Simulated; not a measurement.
Starting geometry of a relaxation of a model of amorphous Si$_{24}$O$_{49}$H$_{2}$, as a machine-learned potential (CHGNet) and a short ab initio anneal left it, thermal displacements included (the thermostat lags, so the frame can be far hotter than the set 300 K). It is a model cell: composition and starting density were chosen by hand, and all elements were melted together.

```
CELL_PARAMETERS angstrom
     10.48714     0.00000     0.00000
      0.00000    10.48714     0.00000
      0.00000     0.00000    10.48714
ATOMIC_POSITIONS crystal
  Si 0.52792 0.67448 0.45113
  Si 0.86208 0.72318 0.21729
  Si 0.03009 0.08036 0.77933
  Si 0.74656 0.38239 0.86900
  Si 0.86093 0.74470 0.81337
  Si 0.11916 0.28804 0.98293
  Si 0.95366 0.18472 0.14772
  Si 0.71893 0.57829 0.67038
  Si 0.72723 0.57243 0.03439
  Si 0.60273 0.81253 0.29245
  Si 0.17973 0.36345 0.62374
  Si 0.73619 0.23625 0.33412
  Si 0.44699 0.64484 0.96534
  Si 0.01498 0.27007 0.41039
  Si 0.52746 0.93275 0.04230
  Si 0.99331 0.58813 0.63567
  Si 0.48185 0.30472 0.29710
  Si 0.78989 0.20988 0.72363
  Si 0.84455 0.93275 0.03763
  Si 0.31408 0.51511 0.39295
  Si 0.06662 0.57327 0.37330
  Si 0.56114 0.16047 0.50616
  Si 0.40011 0.20028 0.03767
  Si 0.34904 0.41840 0.85317
  O  0.30766 0.62329 0.03134
  O  0.01355 0.42128 0.37693
  O  0.99784 0.32191 0.08067
  O  0.63930 0.34346 0.29544
  O  0.06891 0.64513 0.51288
  O  0.44863 0.05811 0.00365
  O  0.98871 0.68404 0.29911
  O  0.10381 0.96818 0.75900
  O  0.78244 0.61081 0.16906
  O  0.86751 0.87332 0.89650
  O  0.08699 0.24958 0.54029
  O  0.92703 0.82105 0.11422
  O  0.72936 0.73021 0.72475
  O  0.59408 0.59519 0.56298
  O  0.86024 0.26039 0.42772
  O  0.24320 0.20514 0.03427
  O  0.97426 0.70605 0.72177
  O  0.87199 0.34279 0.77798
  O  0.70989 0.21058 0.86500
  O  0.90454 0.11309 0.68741
  O  0.57817 0.60227 0.02690
  O  0.73665 0.42256 0.02129
  O  0.28285 0.35521 0.73227
  O  0.54777 0.65962 0.29677
  O  0.94422 0.05622 0.03878
  O  0.80390 0.65289 0.92905
  O  0.20173 0.55037 0.30314
  O  0.38211 0.63986 0.45942
  O  0.51802 0.89864 0.18676
  O  0.07134 0.46453 0.69505
  O  0.80377 0.19663 0.19896
  O  0.46720 0.81131 0.95707
  O  0.85232 0.53356 0.60096
  O  0.45381 0.26353 0.46223
  O  0.62527 0.12980 0.36520
  O  0.25530 0.42729 0.50338
  O  0.70165 0.23293 0.60528
  O  0.07838 0.20522 0.85585
  O  0.05819 0.18209 0.27729
  O  0.74719 0.82151 0.28923
  O  0.44438 0.20960 0.17785
  O  0.42942 0.54835 0.84970
  O  0.19170 0.42177 0.93244
  O  0.57521 0.83132 0.43782
  O  0.43631 0.31257 0.93132
  O  0.68148 0.95618 0.01437
  O  0.65252 0.48272 0.76935
  O  0.49878 0.04438 0.58668
  O  0.40265 0.43488 0.29669
  H  0.27362 0.64030 0.11863
  H  0.46252 0.05730 0.67369
```

Calculation: PBE, scalar-relativistic without spin-orbit coupling (plane waves to 420 eV, PAW). Sampling: the zone centre alone; Fermi-Dirac width 0.02 eV; no spin polarisation. The cell may change its shape at fixed volume.

Bonds are counted up to Si-Si 2.60 Å, Si-O 1.90 Å, Si-H 1.70 Å, O-O 1.58 Å, O-H 1.16 Å, H-H 0.90 Å. Two cations that share two anions don't count as bonded, nor two that share one unless they lie closer than Si-Si 2.38 Å.

**Question.** What does the relaxation do?

**Answer.** The energy falls by 215 meV/atom in 91 steps, and the largest force component goes from 6.61 to 0.030 eV/Å. Self-consistency was reached. Stress components of up to 2.6 GPa stay. Mean coordination at one set of cut-offs (metal atoms count anions alone where O, N, F or Cl are present): Si 3.92 to 4.00, O 1.96 to 2.00, H 1.00 to 1.00.

**Question.** Which 6 atoms move most, and how (Å, apart from the cell's own change and a common shift)?

**Answer.** 
| atom | dx | dy | dz |
|---|---|---|---|
| H75 | -1.15 | -0.91 | -3.21 |
| H74 | 2.51 | -0.89 | 0.46 |
| O25 | 1.96 | -0.99 | 0.56 |
| O72 | -0.71 | -0.93 | -1.81 |
| O34 | -0.59 | 1.85 | 0.81 |
| O49 | -0.39 | 0.16 | 1.79 |
